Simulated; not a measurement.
Base system: ZnSe in the zinc blende structure (space group F-43m, No. 216; a = 5.733 Å). Axes: x, y, z lie along the cube axes.

Computed with PBE, spin-orbit coupling left out.

A first run, uniaxial strain ε_yy = −1.76 %, gives secant values C11 ≈ 81 GPa and C12 ≈ 48 GPa from its stress. A second run applies biaxial strain −1.58 %, plane normal [001], relaxed out of plane.

Question: What does linear elasticity predict for −ε⊥/ε∥ in the second run, and what does the run give?

Answer: Linear elasticity: 2 C12/C11 = 1.19. The run gives 1.11; any difference comes from nonlinear terms at these strains and numerical noise.

Stability against distortions was not tested.
